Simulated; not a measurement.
Consider a periodic stack without vacuum, rock-salt TiC (0 0 1) on zinc-blende GaSb (0 0 1) (film strained to the substrate, started from cuts of the bulks and a machine-learned relaxation; slabs Ga5Sb6 and C12Ti12, which can lie off the formulas): substrate slab Ga5Sb6, film C12Ti12, surface cells [[1, 0], [1, 1]] and [[0, -1], [2, 1]], film strained by +1.4 and +1.4 %, outermost planes Sb/Sb and CTi/CTi as cut, which need not be the usual terminations and can put a slab off its formula. Its relaxed geometry:

```yaml
crystal:
  lattice:
    - [4.39303, 0.00004, 0.02292]
    - [-0.00011, 4.39289, 0.03042]
    - [-2.02343, -0.51264, 30.09350]
  atoms:
    - { symbol: Ga, position: [0.89107, 0.06643, 0.18414] }
    - { symbol: Ga, position: [0.40077, 0.56041, 0.07949] }
    - { symbol: Ga, position: [0.98741, 0.07414, 0.39082] }
    - { symbol: Ga, position: [0.44324, 0.57435, 0.28750] }
    - { symbol: Ga, position: [0.53408, 0.63000, 0.49548] }
    - { symbol: Sb, position: [0.90992, 0.56306, 0.13256] }
    - { symbol: Sb, position: [0.15425, 0.05786, 0.03961] }
    - { symbol: Sb, position: [0.96489, 0.57182, 0.33916] }
    - { symbol: Sb, position: [0.41457, 0.07073, 0.23581] }
    - { symbol: Sb, position: [0.05041, 0.41022, 0.53599] }
    - { symbol: Sb, position: [0.50884, 0.11363, 0.44251] }
    - { symbol: C, position: [0.61105, 0.53340, 0.67975] }
    - { symbol: C, position: [0.11141, 0.03368, 0.68014] }
    - { symbol: C, position: [0.08132, 0.53376, 0.60811] }
    - { symbol: C, position: [0.58116, 0.02709, 0.60849] }
    - { symbol: C, position: [0.67185, 0.54370, 0.82374] }
    - { symbol: C, position: [0.17237, 0.04389, 0.82385] }
    - { symbol: C, position: [0.14179, 0.53865, 0.75185] }
    - { symbol: C, position: [0.64204, 0.03827, 0.75187] }
    - { symbol: C, position: [0.73264, 0.55340, 0.96724] }
    - { symbol: C, position: [0.23945, 0.05345, 0.96741] }
    - { symbol: C, position: [0.20305, 0.54852, 0.89591] }
    - { symbol: C, position: [0.70319, 0.04832, 0.89555] }
    - { symbol: Ti, position: [0.11204, 0.53165, 0.68137] }
    - { symbol: Ti, position: [0.61181, 0.03399, 0.68146] }
    - { symbol: Ti, position: [0.58269, 0.53164, 0.61188] }
    - { symbol: Ti, position: [0.08235, 0.02482, 0.61155] }
    - { symbol: Ti, position: [0.17254, 0.54343, 0.82325] }
    - { symbol: Ti, position: [0.67200, 0.04362, 0.82343] }
    - { symbol: Ti, position: [0.64202, 0.53908, 0.75236] }
    - { symbol: Ti, position: [0.14167, 0.03857, 0.75228] }
    - { symbol: Ti, position: [0.23554, 0.55308, 0.96382] }
    - { symbol: Ti, position: [0.72849, 0.05306, 0.96404] }
    - { symbol: Ti, position: [0.70286, 0.54842, 0.89415] }
    - { symbol: Ti, position: [0.20061, 0.04832, 0.89431] }
```

The geometry was prepared with a machine-learned potential and then relaxed with the method below. It is one local minimum, with the in-plane cell held and forces under 0.04 eV/Å; the film can end far from its bulk form.

Method: PBE (plane waves to 420 eV, PAW). Spin–orbit coupling is left out; the runs are not spin-polarised. Its k-point mesh 7×7×1, Fermi–Dirac width 0.05 eV.

Q: Work out from the relaxed coordinates above the interface area, the period along the normal, the heights between the slabs, and the contacts across the interfaces within 1.22 times the sum of covalent radii.

A: 
```
Quantity                                                                                   Result
--------------------------------------------------------------------------------  ---------------
interface area                                                                            19.3 Å²
period                                                                                    30.11 Å
heights between the nearest atoms of the two slabs at the two interfaces          2.17 and 2.17 Å
Sb–Ti contacts across the interfaces within 1.22 times the sum of covalent radii   8, mean 3.19 Å
C–Sb contacts across the interfaces within 1.22 times the sum of covalent radii    2, mean 2.23 Å
```
